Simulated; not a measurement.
Al vacancy + N vacancy in wurtzite AlN: one set of geometries, relaxed with PBE, evaluated (PAW, plane waves to 420 eV, 500 eV under r2SCAN) with PBE, r2SCAN.

Cell and caveats: 96-site cell; 2×2×2 shifted k-points; start: the Al site; N 1.90 Å away; energies good to tenths of an eV; relaxed from one start, so a lower configuration may exist; flagged in the runs: a host whose relaxation on this sampling wasn't shown to rest.

```json
[
 {"quantity": "host gap (eV)", "PBE": "4.03", "r2SCAN": "4.67"},
 {"quantity": "largest moment on one atom at charge +1 (μB)", "PBE": "0.28", "r2SCAN": "0.31"},
 {"quantity": "largest moment on one atom at charge −1 (μB)", "PBE": "0.03", "r2SCAN": "0.03"}
]
```

PBE narrows the gap by 0.64 eV against r2SCAN, the highest level run.

The program is an electronic-structure code.
